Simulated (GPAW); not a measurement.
# One base run on GeSe (Pnma, 8 atoms in the cell) and variants with one or two settings moved

```
GeSe
1.0
   11.25603     0.00000     0.00000
    0.00000     3.78719     0.00000
    0.00000     0.00000     4.66436
Ge Se
4 4
Cartesian
  1.45315   0.94680   0.55506
  9.80288   2.84039   4.10930
  4.17486   2.84039   2.88724
  7.08117   0.94680   1.77712
  9.55952   0.94680   2.40434
  1.69651   2.84039   2.26002
  7.32452   2.84039   0.07216
  3.93151   0.94680   4.59220
```

Base run A: PBE, GPAW PAW datasets PBE (gpaw-data 1.0.1) (GPAW 25.7.0), self-consistent single point.

Its settings: mode = pw; ecut = 600 eV; xc = PBE; kpts = 1 3 3; mesh shift (steps) = 0 0 0; occupations.name = fermi-dirac; occupations.width = 0 eV; nbands = -4; convergence.density = 1e-05 e/electron; convergence.bands = -2; symmetry.symmorphic = false; symmetry.tolerance = 0.0005; maxiter = 100.

The starting cell comes from a database of computed structures (which also holds hypothetical and non-ambient phases and stackings), without a prior relaxation at this level.

ΔF is the free energy per atom less that of run A. A dash stands where there is no value to compare (another energy zero or no entropy term, no result, no spin, no clean gap, or a mesh too coarse for one). Absolute energies have different zeros for different potentials, functionals, Hubbard and dispersion terms and are not compared across them.

Run A gave: pressure (GPa) 2.37; largest force (eV/Å) 0.181; gap on the mesh (eV) 0.825; k-points 4.

Runs:
- B: kpts: 1 3 3 → 1 3 2
- C: convergence.density: 1e-05 e/electron → 7e-06 e/electron; convergence.energy: default → 2e-08 eV/electron; convergence.eigenstates: default → 2e-12
- D: kpts_shift: 0 0 0 → 0 0 0.5
- E: symmetry.symmorphic: false → default; symmetry.tolerance: 0.0005 → default; symmetry: default → off
- F: symmetry.tolerance: 0.0005 → default
- G: mode: pw → fd; ecut: 600 eV → default; h: default → 0.2 Å [PBE, real-space grid]
- H: mixer.backend: default → fft
- I: eigensolver: default → {name: rmm-diis, niter: 5}

Problem. What does run D change against A?

Solution. The free energy falls by 17.5 meV/atom, the pressure goes from 2.37 to 2.00 GPa, the largest force goes from 0.181 to 0.146 eV/Å and the gap on the mesh goes from 0.825 to 1.220 eV. The crystal is the same in both runs: the differences come from k-point sampling, and a mesh this coarse converges neither the energy nor the pressure, forces and gap.

| run | ΔF (meV/atom) | pressure (GPa) | largest force (eV/Å) | gap on the mesh (eV) | k-points |
|---|---|---|---|---|---|
| A | 0.00 | 2.37 | 0.181 | 0.825 | 4 |
| B | -9.8 | 2.05 | 0.111 | 0.833 | 4 |
| C | 0.00 | 2.37 | 0.181 | 0.825 | 4 |
| D | -17.5 | 2.00 | 0.146 | 1.220 | 4 |
| E | 0.00 | 2.37 | 0.181 | 0.825 | 9 |
| F | 0.00 | 2.37 | 0.181 | 0.825 | 4 |
| G | 13.4 | – | 0.154 | 0.825 | 4 |
| H | 0.00 | 2.37 | 0.181 | 0.825 | 4 |
| I | 0.00 | 2.37 | 0.181 | 0.825 | 4 |
